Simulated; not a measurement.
This concerns the formation energy of Li3Al13O (Fmm2) from the elements. Reaction: 3 Li (bcc) + 13 Al (fcc) + 1/2 O2 (gas) → Li3Al13O (Fmm2). Negative: the products are lower in energy. The value is per atom of the solid.

Li3Al13O (Fmm2), 17 atoms in the cell; this is a structure built by hand that this text hasn't matched to a measured one, k-point mesh 6×6×6 on the run's own vectors.
```
Al13Li3O
1.0
    0.00000     3.82394     6.70032
    5.82442     0.00000     6.70032
    5.82442     3.82394     0.00000
O Li Al
1 3 13
Cartesian
  5.82442   3.82394   6.87526
  5.82442   3.82394   8.84919
  7.19884   3.82394   4.27260
  4.45000   3.82394   4.27260
  0.00000   0.00000   0.18162
  4.35474   5.26865   6.86768
  9.35035   3.82394   5.57397
  5.82442   2.49204  11.34767
  4.35474   2.37922   6.86768
  2.29849   3.82394   5.57397
  5.82442   2.52285   2.36190
  7.29410   5.26865   6.86768
  9.15471   3.82394   8.35799
  5.82442   5.15583  11.34767
  7.29410   2.37922   6.86768
  2.49413   3.82394   8.35799
  5.82442   5.12502   2.36190
```

Li (bcc, Im-3m), 1 atom in the cell, k-point mesh 24×24×24 on the run's own vectors. Conventional cell: a = b = c = 3.3221 Å, α = β = γ = 90.00°.

Al (fcc, Fm-3m), 1 atom in the cell, k-point mesh 26×26×26 on the run's own vectors. Conventional cell: a = b = c = 3.9834 Å, α = β = γ = 90.00°.

An isolated O2 molecule (triplet) in a box of 11 × 11 × 13 Å.

Computed with an electronic-structure code (plane waves, PAW), the program's default PAW set, cutoff 420 eV, 500 eV for r2SCAN. The structures are at rest with PBE+D3(BJ); other levels are single points on them. Neutral cells; Fermi-Dirac smearing of at most 0.10 eV in the solids, energies taken to zero width. The lattices are those relaxed with PBE+D3(BJ), so at other levels the solids can be strained, which adds to the spread. Larger cells are relaxed on a coarser mesh till forces fall under 0.03 eV/Å, which some starts already meet. A dispersion term (D3(BJ), or D4 for r2SCAN) was computed beside these levels and is taken off wherever the name lacks it. No zero-point or thermal terms. Cells are local rest points, mostly with their start's symmetry.

Q: Estimate the value that PBE returns for this input.

A: -0.07 eV/atom, for 3 Li (bcc) + 13 Al (fcc) + 1/2 O2 (gas) → Li3Al13O (Fmm2).

Q: How does the value move with the functional?

A: 
```json
[
 {"Level": "r2SCAN", "value (eV/atom)": "-0.07", "less PBE": "0.00"},
 {"Level": "r2SCAN+D4", "value (eV/atom)": "-0.05", "less PBE": "0.02"}
]
```

The levels shown span 0.02 eV/atom, from PBE (-0.07) to r2SCAN+D4 (-0.05).

The program is a code for electronic structure.
